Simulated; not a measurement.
A bare wurtzite AlN nanowire along [0001], 48 atoms a period, relaxed period 5.072 Å, atoms relaxed at each strain.

| strain | energy (meV a period) | axial force (nN) |
|---|---|---|
| -0.015 | +88.8 | -3.63 |
| +0.015 | +91.0 | +3.89 |

All values below come from PBE (plane waves to 420 eV, PAW). Mesh 1×1×6. No spin polarisation, so a magnetic state wasn't tested. Isolated but for its images some 11 Å away. An idealised model, cut from the bulk lattice. Only distortions within the start's symmetry and period were free. Buckling under compression is shut out by symmetry and the short period. Energies are free energies at a Fermi–Dirac width of 0.02 eV, from the unstrained cell.

Largest distance between nuclei across the axis 9.6 Å.

Problem. Work out the axial stiffness dF/dε in two ways, and what it means for a modulus.

Solution. From the forces: (+3.89 − (-3.63))/0.030 = 251 nN. From the energies: (E₊ + E₋)/(ε² c) = 0.1798 eV/(0.015² × 5.072 Å) = 157.6 eV/Å = 253 nN. The two agree to within 1 %. A modulus needs an area, which is a convention at this size: a disc as wide as the nuclei (9.6 Å) gives 347 GPa, one 2.5 Å wider 218 GPa.
